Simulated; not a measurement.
Hg (R-3m, No. 166), treated with PBEsol (PAW).

Run with plane-wave cutoff 520 eV, 20×20×20 k mesh, Fermi–Dirac smearing 0.05 eV, scalar-relativistic PAW data made under PBE.

The cell is scaled about its equilibrium volume:

Shape and atoms are relaxed at each volume.

```json
[
 {"V (Å³/atom)": "22.986", "P (GPa)": "1.60", "c (Å)": "6.563", "a (Å)": "3.483"},
 {"V (Å³/atom)": "23.465", "P (GPa)": "0.72", "c (Å)": "6.539", "a (Å)": "3.526"},
 {"V (Å³/atom)": "23.943", "P (GPa)": "0.01", "c (Å)": "6.506", "a (Å)": "3.570"},
 {"V (Å³/atom)": "24.422", "P (GPa)": "-0.55", "c (Å)": "6.468", "a (Å)": "3.617"},
 {"V (Å³/atom)": "24.901", "P (GPa)": "-0.72", "c (Å)": "6.320", "a (Å)": "3.694"}
]
```

Note: the relaxation could not lower the start's symmetry, so the cell can be a saddle point above a distorted one.
